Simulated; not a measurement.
## A computed series for Sn: point defects

Start from a 16-atom supercell of Sn in the diamond structure (space group Fd-3m, No. 227; a = 6.6558 Å) at its relaxed geometry.

One neutral defect a cell, atoms relaxed at fixed cell.

Computed with plane-wave PAW DFT at the PBE level (unnamed code 420 eV), without spin-orbit coupling, earlier PAW set.

```csv
change,pressure,largest displacement of a host atom from its site in the perfect cell
perfect supercell,0.0 GPa,–
Sn vacancy,-0.9 GPa,0.73 Å
W on a Sn site,-0.9 GPa,0.18 Å
Si on a Sn site,-1.1 GPa,0.14 Å
```

In so small a cell the defect repeats every few ångströms: this is an ordered compound, not a dilute defect. The final runs are not spin-polarised.
